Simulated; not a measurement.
## BAsO4 with two functionals

Consider BAsO₄ (space group I-4, No. 82; a = 4.577 Å, c = 6.863 Å).

(Cell as relaxed with PBE.)

Levels (PAW): PBE (420 eV, spin-orbit coupling left out); PBEsol (420 eV, without spin-orbit coupling).

Each level relaxes its own structure.

| quantity | PBE | PBEsol |
|---|---|---|
| volume per atom | 11.98 Å³ | 11.53 Å³ |
| lattice parameter a | 8.649 bohr | 8.524 bohr |
| lattice parameter c | 12.969 bohr | 12.848 bohr |

PBE's volume per atom lies 0.45 Å³ above PBEsol's (3.9 %); PBE's lattice parameter a lies 0.125 bohr above PBEsol's (1.5 %); PBE's lattice parameter c lies 0.1216 bohr above PBEsol's (0.9 %). Neither level is exact; PBEsol is the comparison here, not a measurement.

Stability against distortions was not tested.
